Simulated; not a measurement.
C interstitial in 6H silicon carbide (the name describes the start): one set of geometries, relaxed with PBE, evaluated (PAW, plane waves to 420 eV, 500 eV under r2SCAN) with PBE, r2SCAN.

Set-up: 144-site cell; 2×2×1 shifted k-points; start: void with 3C3Si nearest, no. 1; charged states image-corrected; energies good to tenths of an eV; flagged in the runs: a host whose relaxation on this sampling wasn't shown to rest.

```csv
quantity,PBE,r2SCAN
host gap (eV),2.01,[?]
ε(+2/+1) above the VBM (eV),0.42,[?]
ε(+1/0) above the VBM (eV),1.19,[?]
largest moment on one atom at charge +1 (μB),0.14,[?]
neutral formation energy against graphite (eV),6.38,[?]
largest moment on one atom at charge 0 (μB),0.21,[?]
```

Task: Given the lower rungs, what does r2SCAN give?

Result: 
- host gap (eV), r2SCAN: 2.37
- ε(+2/+1) above the VBM (eV), r2SCAN: 0.46
- ε(+1/0) above the VBM (eV), r2SCAN: 1.21
- largest moment on one atom at charge +1 (μB), r2SCAN: 0.16
- neutral formation energy against graphite (eV), r2SCAN: 6.24
- largest moment on one atom at charge 0 (μB), r2SCAN: 0.24

The program is a first-principles code.
